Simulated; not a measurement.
The parent structure is MgO in the rock salt structure (space group Fm-3m, No. 225; a = 4.2544 Å). Axes: x, y, z lie along the cube axes.

(Cell as relaxed with PBE.)

Levels (PAW, earlier PAW set): PBE (420 eV, without spin-orbit coupling); r2SCAN (500 eV, scalar-relativistic without spin-orbit coupling).

Each level relaxes its own structure.

```
base                     PBE   r2SCAN
-------------------  -------  -------
volume per atom      9.63 Å³  9.31 Å³
lattice parameter a  4.254 Å  4.208 Å
band gap             4.46 eV  5.68 eV
```

The change: compressive biaxial strain of 1.89 % in the plane normal to [001], as in epitaxy on a mismatched substrate; the out-of-plane cell vector and the atoms relax.

| quantity | PBE | r2SCAN |
|---|---|---|
| shift of the gap caused by the change | +0.19 eV | +0.22 eV |
| out-of-plane strain | +1.35 % | +1.22 % |
| band gap | 4.65 eV | 5.90 eV |
| electron mass (principal values) | 0.33, 0.35, 0.35 mₑ (at Γ) | 0.35, 0.38, 0.38 mₑ (at Γ) |

PBE's shift of the gap caused by the change lies 0.036 eV below r2SCAN's; PBE's out-of-plane strain lies 0.136 % above r2SCAN's; PBE's band gap lies 1.25 eV below r2SCAN's. Neither level is exact; r2SCAN is the comparison here, not a measurement.

Effective masses come from finite differences of ±0.01 Å⁻¹. Whether these cells are dynamically stable was not tested.
